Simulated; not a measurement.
System: wurtzite AlN(10-10), 3 double layers in a 9.3 x 10.0 Å surface cell, sampled on 1x1x1. Geometries come from PBE-D3(BJ) (plane waves to 420 eV, PAW). The slab states were run without spin polarisation. Energies are electronic; tops by NEB or saddle search, between relaxed ends that need not be the lowest states, in a surface cell whose size was not tested. The saddle order is not shown.

Elementary step: C2H4, already adsorbed at an Al site (Al–C 2.5 Å), binds by two atoms to two surface sites (to an N site 3.2 Å from the first). Energies count from the adsorbed molecule, not from the gas.

Q: The k mesh is made denser (doubled along each surface axis, or two more points from three on) for single points on the same geometries. What does that buy, and at what cost?

A: The barrier goes from 0.10 eV to 0.10 eV and the reaction energy from -0.72 eV to -0.73 eV, for roughly 2.6 times the cost of a single point.
